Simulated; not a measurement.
**RuSi: carrier doping**

The parent structure is RuSi (space group P2_13, No. 198).

```cif
data_Ru4Si4
_chemical_formula_sum 'Ru4 Si4'
_space_group_name_H-M_alt 'P213'
_space_group_IT_number 198
_space_group_name_Hall 'P 2ac 2ab 3'
_cell_length_a 4.73592
_cell_length_b 4.73592
_cell_length_c 4.73592
_cell_angle_alpha 90.000
_cell_angle_beta 90.000
_cell_angle_gamma 90.000
loop_
_atom_site_label
_atom_site_type_symbol
_atom_site_symmetry_multiplicity
_atom_site_Wyckoff_symbol
_atom_site_fract_x
_atom_site_fract_y
_atom_site_fract_z
_atom_site_occupancy
Ru1 Ru 4 a 0.12922 0.12922 0.12922 1
Si1 Si 4 a 0.83761 0.83761 0.83761 1
```

Carriers are added at fixed cell with a uniform background, and the atoms are relaxed at each doping (Ru's x goes from 0.129 undoped to 0.136 at 2.0×10^22 cm⁻³ electrons), so the gaps include this shift; the Fermi–Dirac width is that of 300 K.

Calculations: PBE (PAW, scalar-relativistic without spin-orbit coupling).

Notes on the quantities. Fermi level from band edge: Fermi level relative to the doped band's edge (positive inside the band; to 0.05 eV).

```json
[
 {"variant": "undoped", "gap between the host's bands": "0.23 eV", "Fermi level from band edge": "–", "gap character": "indirect, Γ–X (40 % along) → k = (0, 0.200, 0.300) in the run's primitive reciprocal basis"},
 {"variant": "electrons 2.0×10^21 cm⁻³", "gap between the host's bands": "0.25 eV", "Fermi level from band edge": "0.00 eV", "gap character": "–"},
 {"variant": "electrons 2.0×10^22 cm⁻³", "gap between the host's bands": "0.36 eV", "Fermi level from band edge": "+0.30 eV", "gap character": "indirect, k = (0.100, 0.100, 0.300) in the run's primitive reciprocal basis → k = (0.100, 0.100, 0.400) in the run's primitive reciprocal basis"},
 {"variant": "holes 2.0×10^21 cm⁻³", "gap between the host's bands": "0.22 eV", "Fermi level from band edge": "+0.05 eV", "gap character": "indirect, Γ–X (40 % along) → k = (0, 0.200, 0.300) in the run's primitive reciprocal basis"},
 {"variant": "holes 5.0×10^21 cm⁻³", "gap between the host's bands": "0.20 eV", "Fermi level from band edge": "+0.15 eV", "gap character": "indirect, a point along ⟨100⟩, about 0.3 Å⁻¹ from Γ → M–Γ (50 % along)"},
 {"variant": "holes 7.0×10^21 cm⁻³", "gap between the host's bands": "0.20 eV", "Fermi level from band edge": "+0.25 eV", "gap character": "indirect, a point along ⟨100⟩, about 0.3 Å⁻¹ from Γ → M–Γ (50 % along)"},
 {"variant": "holes 2.0×10^22 cm⁻³", "gap between the host's bands": "0.12 eV", "Fermi level from band edge": "+0.55 eV", "gap character": "indirect, a point along ⟨100⟩, about 0.3 Å⁻¹ from Γ → k = (0.200, 0.200, 0.300) in the run's primitive reciprocal basis"}
]
```

Carriers are added with a uniform compensating background; total energy and stress of such cells depend on the potential's zero and are not compared; many-body gap narrowing is missing at this level. Stability against distortions was not tested. The zero or small gap of RuSi can change with the level of theory.
